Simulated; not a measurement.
**hcp Y (1 1 0) on zinc-blende InP (1 1 0) (film strained to the substrate, started from cuts of the bulks and a machine-learned relaxation)**

A periodic stack without vacuum, hcp Y (1 1 0) on zinc-blende InP (1 1 0) (film strained to the substrate, started from cuts of the bulks and a machine-learned relaxation): substrate slab In24P24, film Y20, surface cells [[0, 3], [-1, 0]] and [[0, 2], [-1, 0]], film strained by -0.2 and +5.0 %, outermost planes InP/InP and Y/Y as cut, which need not be the usual terminations and can put a slab off its formula.

The start was prepared with a machine-learned potential, and the result is one local minimum, with the in-plane cell held and forces under 0.04 eV/Å; the film has not kept its hcp form. In, P and Y atoms have mixed at both interfaces, so neither is sharp, and the gaps between the outermost planes are negative because the two sides overlap in height.

Method: PBE (plane waves to 420 eV, PAW). Spin–orbit coupling is left out; the runs are not spin-polarised; PBE gaps are too small against experiment. Its k-point mesh 2×5×1, Fermi–Dirac width 0.05 eV.

| Item | Result |
|---|---|
| interface area | 75.4 Å² |
| period | 24.46 Å |
| gaps between the outermost planes at the two interfaces | -4.90 and -2.74 Å |
| In–Y contacts across the interfaces within 1.22 times the sum of covalent radii | 58, mean 3.35 Å |
| P–Y contacts across the interfaces within 1.22 times the sum of covalent radii | 46, mean 2.91 Å |

```yaml
crystal:
  lattice:
    - [12.64114, 0.00054, -0.22179]
    - [0.00085, 5.95976, 0.06031]
    - [1.67597, 0.74255, 24.44224]
  atoms:
    - { symbol: In, position: [0.05527, 0.82528, 0.10410] }
    - { symbol: In, position: [0.37774, 0.83477, 0.10818] }
    - { symbol: In, position: [0.73232, 0.82540, 0.09200] }
    - { symbol: In, position: [0.06551, 0.37144, 0.06117] }
    - { symbol: In, position: [0.46057, 0.19103, 0.89225] }
    - { symbol: In, position: [0.85018, 0.62710, 0.97959] }
    - { symbol: In, position: [0.70232, 0.81577, 0.27243] }
    - { symbol: In, position: [0.03556, 0.82067, 0.28226] }
    - { symbol: In, position: [0.37214, 0.82037, 0.27685] }
    - { symbol: In, position: [0.87918, 0.34306, 0.19741] }
    - { symbol: In, position: [0.20816, 0.33231, 0.19636] }
    - { symbol: In, position: [0.54738, 0.32206, 0.18080] }
    - { symbol: In, position: [0.35911, 0.78405, 0.45426] }
    - { symbol: In, position: [0.68053, 0.78927, 0.44147] }
    - { symbol: In, position: [0.02411, 0.81233, 0.44879] }
    - { symbol: In, position: [0.52577, 0.30261, 0.35789] }
    - { symbol: In, position: [0.85977, 0.29803, 0.36781] }
    - { symbol: In, position: [0.19915, 0.31255, 0.36430] }
    - { symbol: In, position: [0.00271, 0.71560, 0.74688] }
    - { symbol: In, position: [0.60151, 0.22105, 0.68728] }
    - { symbol: In, position: [0.91401, 0.47230, 0.64958] }
    - { symbol: In, position: [0.18110, 0.30658, 0.53086] }
    - { symbol: In, position: [0.49972, 0.21971, 0.54179] }
    - { symbol: In, position: [0.74896, 0.22943, 0.58427] }
    - { symbol: P, position: [0.33668, 0.70194, 0.00898] }
    - { symbol: P, position: [0.73066, 0.94412, 0.92644] }
    - { symbol: P, position: [0.07311, 0.17353, 0.95135] }
    - { symbol: P, position: [0.21451, 0.10322, 0.11011] }
    - { symbol: P, position: [0.54119, 0.10579, 0.08935] }
    - { symbol: P, position: [0.90313, 0.12476, 0.10961] }
    - { symbol: P, position: [0.04503, 0.58966, 0.19682] }
    - { symbol: P, position: [0.37893, 0.57026, 0.19236] }
    - { symbol: P, position: [0.71212, 0.58625, 0.18420] }
    - { symbol: P, position: [0.86773, 0.06598, 0.28075] }
    - { symbol: P, position: [0.20383, 0.06516, 0.28098] }
    - { symbol: P, position: [0.53797, 0.07175, 0.27063] }
    - { symbol: P, position: [0.69383, 0.54651, 0.35824] }
    - { symbol: P, position: [0.02802, 0.55002, 0.36770] }
    - { symbol: P, position: [0.36363, 0.56283, 0.36455] }
    - { symbol: P, position: [0.51923, 0.04866, 0.44506] }
    - { symbol: P, position: [0.84663, 0.04286, 0.45685] }
    - { symbol: P, position: [0.19378, 0.04905, 0.45035] }
    - { symbol: P, position: [0.34522, 0.57043, 0.55110] }
    - { symbol: P, position: [0.64581, 0.55851, 0.53559] }
    - { symbol: P, position: [0.03630, 0.60490, 0.54447] }
    - { symbol: P, position: [0.13842, 0.18646, 0.63203] }
    - { symbol: P, position: [0.35080, 0.69750, 0.69273] }
    - { symbol: P, position: [0.63308, 0.77287, 0.71869] }
    - { symbol: Y, position: [0.07561, 0.20978, 0.73711] }
    - { symbol: Y, position: [0.52754, 0.76796, 0.62076] }
    - { symbol: Y, position: [0.16704, 0.72819, 0.62887] }
    - { symbol: Y, position: [0.83636, 0.75669, 0.54655] }
    - { symbol: Y, position: [0.82703, 0.97371, 0.68421] }
    - { symbol: Y, position: [0.34847, 0.27141, 0.64798] }
    - { symbol: Y, position: [0.77991, 0.45233, 0.76277] }
    - { symbol: Y, position: [0.41506, 0.99849, 0.76582] }
    - { symbol: Y, position: [0.49493, 0.49421, 0.77815] }
    - { symbol: Y, position: [0.98822, 0.45476, 0.86917] }
    - { symbol: Y, position: [0.65267, 0.93537, 0.82241] }
    - { symbol: Y, position: [0.22008, 0.63182, 0.78831] }
    - { symbol: Y, position: [0.21386, 0.13186, 0.86315] }
    - { symbol: Y, position: [0.69085, 0.42019, 0.90152] }
    - { symbol: Y, position: [0.38436, 0.68980, 0.89891] }
    - { symbol: Y, position: [0.91386, 0.96184, 0.85806] }
    - { symbol: Y, position: [0.87093, 0.12689, 0.00093] }
    - { symbol: Y, position: [0.30069, 0.21434, 0.00424] }
    - { symbol: Y, position: [0.12060, 0.70943, 0.96846] }
    - { symbol: Y, position: [0.55809, 0.87834, 0.99701] }
```
